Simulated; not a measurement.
Take WC (space group P-6m2, No. 187; a = 2.9127 Å, c = 2.8354 Å; relaxed with 0.1 eV smearing) as the base. Axes: x lies along a and z along c of the hexagonal cell.

All numbers come from DFT with r2SCAN, PAW potentials and a 500 eV plane-wave cutoff, no spin-orbit coupling.

Strains are applied to the cell and any free atomic positions relax; under stress the whole cell relaxes.

One change was made to it. Results:

```json
[
 {"quantity": "band gap", "base": "zero", "after": "zero"},
 {"quantity": "shortest interatomic distance", "base": "2.199 Å", "after": "2.199 Å"}
]
```

Which of these changes matches the shifts?
A) isotropic strain +2.58 %
B) uniaxial stress, 2 GPa tension along x
C) uniaxial strain ε_xx = +5.48 %
D) isotropic strain +5.47 %
E) isotropic strain −0.59 %

B, uniaxial stress, 2 GPa tension along x. For comparison, the shortest interatomic distance in the other runs: uniaxial strain ε_xx = +5.48 % gives 2.208 Å; isotropic strain −0.59 % gives 2.187 Å; isotropic strain +5.47 % gives 2.320 Å; isotropic strain +2.58 % gives 2.256 Å.

Beyond what the load breaks, stability against distortions was not tested. The final runs are not spin-polarised.
